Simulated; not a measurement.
Start of a relaxation of InSe on InSe on InSe (facing atoms over hollows or bridges):

```
CELL_PARAMETERS angstrom
      4.02908     0.00000     0.00000
     -2.01454     3.48929     0.00000
      0.00000     0.00000    40.34000
ATOMIC_POSITIONS crystal
  Se 0.66667 0.33333 0.22310
  In 0.33333 0.66667 0.25483
  In 0.33333 0.66667 0.32474
  Se 0.66667 0.33333 0.35647
  Se 0.00000 0.00000 0.43332
  In 0.33333 0.66667 0.46505
  In 0.33333 0.66667 0.53495
  Se 0.00000 0.00000 0.56668
  Se 0.66667 0.33333 0.64353
  In 0.33333 0.66667 0.67526
  In 0.33333 0.66667 0.74517
  Se 0.66667 0.33333 0.77690
```

All values below come from PBE+D3(BJ) (plane waves to 420 eV, PAW). No spin–orbit coupling. Its k-point mesh 9×9×1, Fermi–Dirac width 0.01 eV. A dipole correction is on.

Held fixed: the whole cell; free forces relaxed under 0.012 eV/Å.

Q: What does it relax into, and how much energy is released?

A: The energy falls by 0.021 eV, and the end has space group P-6m2, which the start had and the run cannot lower; the largest move of an atom within the cell is 0.236 Å (In2).

```
CELL_PARAMETERS angstrom
      4.02908     0.00000     0.00000
     -2.01454     3.48929     0.00000
      0.00000     0.00000    40.34000
ATOMIC_POSITIONS crystal
  Se 0.66667 0.33333 0.22861
  In 0.33333 0.66667 0.26067
  In 0.33333 0.66667 0.32994
  Se 0.66667 0.33333 0.36189
  Se 0.00000 0.00000 0.43346
  In 0.33333 0.66667 0.46537
  In 0.33333 0.66667 0.53462
  Se 0.00000 0.00000 0.56654
  Se 0.66667 0.33333 0.63812
  In 0.33333 0.66667 0.67006
  In 0.33333 0.66667 0.73933
  Se 0.66667 0.33333 0.77139
```
